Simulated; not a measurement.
Response to strain in BaTiO3

The reference is BaTiO3 (space group P4mm, No. 99; a = 3.9855 Å, c = 4.2013 Å). Axes: x, y, z lie along a, b, c of the conventional cell.

Strains are applied to the cell and the atomic positions relax within the symmetry that is left. The reference and the isotropic and uniaxial cases thus keep their polar axis along z, while the general strain tensor (P1) also lets the atoms move off that axis. The tetragonal phase is the one seen at room temperature; the low-temperature phase is rhombohedral.

Levels (PAW): PBE (420 eV, spin-orbit coupling left out); PBEsol (420 eV, no spin-orbit coupling).

The base cell above is that of PBE; each level relaxes its own structures.

Notes on the quantities. energy relative to the base: free energy F.

```csv
case,"energy relative to the base, PBE","energy relative to the base, PBEsol"
isotropic strain −2.34 %,+28 meV/atom,+32 meV/atom
uniaxial strain ε_yy = −2.96 %,+10 meV/atom,+12 meV/atom
"strain tensor (xx, yy, zz, yz, xz, xy) = (+0.23, −0.63, +1.02, +1.33, +0.32, −1.00) %",+3.7 meV/atom,+5.2 meV/atom
```

PBE lies below PBEsol in every row, by 1.2 meV/atom to 3.9 meV/atom. They put the cases in the same order.

Whether these cells are dynamically stable was not tested. All final runs are without spin polarisation.
